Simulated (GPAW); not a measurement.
# Several settings converged on zincblende GaN (one atom displaced, which lowers the symmetry to R3m; 2 atoms in the cell)

```
CELL_PARAMETERS angstrom
      0.00000     2.24870     2.24870
      2.24870     0.00000     2.24870
      2.24870     2.24870     0.00000
ATOMIC_POSITIONS crystal
  Ga 0.00642 0.00642 0.00642
  N  0.25000 0.25000 0.25000
```

Base method: PBE, LCAO dzp, GPAW PAW datasets PBE (gpaw-data 1.0.1) run with GPAW 25.7.0.

Base settings: mode = lcao; h = 0.18 Å; basis = dzp; xc = PBE; kpts = 4 4 4; mesh shift (steps) = 0 0 0; occupations.name = fermi-dirac; occupations.width = 0.02 eV; convergence.density = 1e-05 e/electron; convergence.energy = 1e-05 eV/electron.

Core times come from one kind of shared machine, to one figure; runs under 30 s give none.

**The k-point mesh**

Only quantities that move along the ladder and can be compared are tabulated.

| kpts | free energy less the last step's (meV/atom) | largest difference of a force vector from the last step's (eV/Å) | gap on the mesh (eV) | core time / last (rough) |
|---|---|---|---|---|
| 2 2 2 | 904.27 | 0.017 | 1.498 | 0.05 |
| 4 4 4 | 33.58 | 0.001 | 1.744 | 0.10 |
| 5 5 5 | 8.29 | 0.001 | 1.759 | 0.2 |
| 7 7 7 | 0.66 | 0.000 | 1.766 | 0.3 |
| 9 9 9 | 0.09 | 0.000 | 1.766 | 0.6 |
| 10 10 10 | 0.00 | 0.000 | 1.766 | 1 |

Coarsest kpts that holds the forces within 0.005 eV/Å of the last step, with all finer ones: 4 4 4, at about 0.10 of the last step's time; the step before is off by 0.017 eV/Å.

Coarsest kpts that holds the free energy within 0.5 meV/atom of the last step, with all finer ones: 9 9 9; the step before is off by 0.66 meV/atom.

**The SCF threshold**

Moved along: convergence.energy, convergence.eigenstates.

The mesh stays at the base's, so the ladder's end is converged at best in this setting alone.

Only quantities that move along the ladder and can be compared are tabulated; the gap is left out on so coarse a mesh.

```tsv
convergence.density	largest difference of a force vector from the last step's (eV/Å)	core time / last (rough)
0.005 e/electron	0.013	0.3
0.0005 e/electron	0.003	0.4
5e-05 e/electron	0.002	0.4
1e-05 e/electron	0.002	0.4
2e-08 e/electron	0.000	1
```

Coarsest convergence.density that holds the forces within 0.005 eV/Å of the last step, with all finer ones: 0.0005 e/electron, at about 0.4 of the last step's time; the step before is off by 0.013 eV/Å.

**The setting conv density**

Moved along: convergence.energy, convergence.eigenstates.

The mesh stays at the base's, so the ladder's end is converged at best in this setting alone.

Only quantities that move along the ladder and can be compared are tabulated; the gap is left out on so coarse a mesh.

```tsv
convergence.density	largest difference of a force vector from the last step's (eV/Å)	core time / last (rough)
0.01 e/electron	0.013	0.3
0.001 e/electron	0.003	0.3
0.0001 e/electron	0.002	0.5
1e-05 e/electron	0.002	0.4
1e-07 e/electron	0.000	1
```

Coarsest convergence.density that holds the forces within 0.005 eV/Å of the last step, with all finer ones: 0.001 e/electron, at about 0.3 of the last step's time; the step before is off by 0.013 eV/Å.

On the base run: the starting cell has typed, rounded lattice constants, without a prior relaxation at this level. Its lattice was rescaled by up to half a per cent. One atom was moved a little off its site on purpose. Values carry the incompleteness of an atom-centred basis. In the base run, forces exceed 1 eV/Å.
